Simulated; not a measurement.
Start of a relaxation of InTe on Sb2Te3 (facing atoms over hollows or bridges; InTe a predicted or substrate-bound sheet, here free; layers strained to one cell):

```yaml
crystal:
  lattice:
    - [4.24141, 0.00000, 0.00000]
    - [-2.12071, 3.67317, 0.00000]
    - [0.00000, 0.00000, 34.08000]
  atoms:
    - { symbol: Te, position: [0.33333, 0.66667, 0.26408] }
    - { symbol: Sb, position: [0.66667, 0.33333, 0.31397] }
    - { symbol: Te, position: [0.00000, 0.00000, 0.37265] }
    - { symbol: Sb, position: [0.33333, 0.66667, 0.43134] }
    - { symbol: Te, position: [0.66667, 0.33333, 0.48122] }
    - { symbol: Te, position: [0.00000, 0.00000, 0.57218] }
    - { symbol: In, position: [0.33333, 0.66667, 0.61268] }
    - { symbol: In, position: [0.33333, 0.66667, 0.69542] }
    - { symbol: Te, position: [0.00000, 0.00000, 0.73592] }
```

All values below come from PBE+D3(BJ) (plane waves to 420 eV, PAW). Scalar-relativistic, without spin–orbit coupling. Its k-point mesh 9×9×1, Fermi–Dirac width 0.01 eV. A dipole correction is on.

Held fixed: the whole cell; free forces relaxed under 0.012 eV/Å.

**Question.** What does it relax into, and how much energy is released?

**Answer.** The energy falls by 0.039 eV, and the end has space group P3m1, which the start had and the run cannot lower; the largest move of an atom within the cell is 0.145 Å (Te6).

```yaml
crystal:
  lattice:
    - [4.24141, 0.00000, 0.00000]
    - [-2.12071, 3.67317, 0.00000]
    - [0.00000, 0.00000, 34.08000]
  atoms:
    - { symbol: Te, position: [0.33333, 0.66667, 0.26654] }
    - { symbol: Sb, position: [0.66667, 0.33333, 0.31684] }
    - { symbol: Te, position: [0.00000, 0.00000, 0.37491] }
    - { symbol: Sb, position: [0.33333, 0.66667, 0.43285] }
    - { symbol: Te, position: [0.66667, 0.33333, 0.48332] }
    - { symbol: Te, position: [0.00000, 0.00000, 0.56792] }
    - { symbol: In, position: [0.33333, 0.66667, 0.61041] }
    - { symbol: In, position: [0.33333, 0.66667, 0.69215] }
    - { symbol: Te, position: [0.00000, 0.00000, 0.73452] }
```
